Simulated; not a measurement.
Consider Li vacancy in LiTaO3 (R3c), charge state -1. The step: a nearby Li atom hops onto the vacant site; the atom moves 3.81 Å along (0.34, -0.33, 0.17) of the unit cell; the moving atom starts with neighbours 2 O at 2.08, O at 2.09, O at 2.22, O at 2.29, O at 2.30 Å and ends with O at 2.04, 2 O at 2.07, O at 2.25, O at 2.29, O at 2.31 Å. DFT values are from the program (plane-wave PAW, 420 eV unless said) in a cell of 120 host sites, spin-restricted, static, with no finite-size correction. The charge state is imposed; whether it is stable for some Fermi level was not computed. Forms of the defect that were not tried may lie lower. For the PBE band: the check of the saddle point's order was inconclusive.

```json
[
 {"Level": "CHGNet universal potential (has no charge state), its own band", "Forward barrier (eV)": "0.92", "Cost of the band or of the saddle's single point": "-"},
 {"Level": "PBE, the Γ point alone, band relaxed", "Forward barrier (eV)": "1.14", "Cost of the band or of the saddle's single point": "around 70 core-minutes (rough)"},
 {"Level": "PBE, a 2×2×2 k-point mesh shifted by half a step along c, same geometries", "Forward barrier (eV)": "1.12", "Cost of the band or of the saddle's single point": "roughly 7 core-minutes"},
 {"Level": "r2SCAN at 500 eV, the Γ point alone, same geometries", "Forward barrier (eV)": "1.14", "Cost of the band or of the saddle's single point": "about 2.5 core-minutes (a rough figure)"}
]
```

The program is an electronic-structure code.
